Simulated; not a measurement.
Start of a relaxation of Cu-slab on cBN(111), H below, bare-slab (a run towards one local minimum of the spacing) (facing atoms over hollows or bridges; layers strained to one cell):

```yaml
crystal:
  lattice:
    - [2.54673, 0.00000, 0.00000]
    - [-1.27336, 2.20553, 0.00000]
    - [0.00000, 0.00000, 32.21200]
  atoms:
    - { symbol: N, position: [0.33333, 0.66667, 0.31200] }
    - { symbol: B, position: [0.66667, 0.33333, 0.32843] }
    - { symbol: N, position: [0.66667, 0.33333, 0.37717] }
    - { symbol: B, position: [0.00000, 0.00000, 0.39361] }
    - { symbol: N, position: [0.00000, 0.00000, 0.44235] }
    - { symbol: B, position: [0.33333, 0.66667, 0.45879] }
    - { symbol: H, position: [0.33333, 0.66667, 0.27940] }
    - { symbol: Cu, position: [0.66667, 0.33333, 0.52864] }
    - { symbol: Cu, position: [0.00000, 0.00000, 0.59262] }
    - { symbol: Cu, position: [0.33333, 0.66667, 0.65661] }
    - { symbol: Cu, position: [0.66667, 0.33333, 0.72060] }
```

Calculation: PBE+D3(BJ) (plane waves to 420 eV, PAW). Scalar-relativistic, without spin–orbit coupling. Its k-point mesh 18×18×1, Fermi–Dirac width 0.05 eV. A dipole correction is on.

Held fixed: the whole cell; x and y of atoms 10, 11 are held; free forces relaxed under 0.012 eV/Å.

Task: What does it relax into, and how much energy is released?

Result: The energy falls by 0.235 eV, and the end has space group P3m1, which the start had and the run cannot lower; the largest move of an atom within the cell is 0.253 Å (Cu11).

```yaml
crystal:
  lattice:
    - [2.54673, 0.00000, 0.00000]
    - [-1.27336, 2.20553, 0.00000]
    - [0.00000, 0.00000, 32.21200]
  atoms:
    - { symbol: N, position: [0.33333, 0.66667, 0.31685] }
    - { symbol: B, position: [0.66667, 0.33333, 0.33302] }
    - { symbol: N, position: [0.66667, 0.33333, 0.38056] }
    - { symbol: B, position: [0.00000, 0.00000, 0.39769] }
    - { symbol: N, position: [0.00000, 0.00000, 0.44525] }
    - { symbol: B, position: [0.33333, 0.66667, 0.46284] }
    - { symbol: H, position: [0.33333, 0.66667, 0.28455] }
    - { symbol: Cu, position: [0.66667, 0.33333, 0.52131] }
    - { symbol: Cu, position: [0.00000, 0.00000, 0.58615] }
    - { symbol: Cu, position: [0.33333, 0.66667, 0.64925] }
    - { symbol: Cu, position: [0.66667, 0.33333, 0.71274] }
```
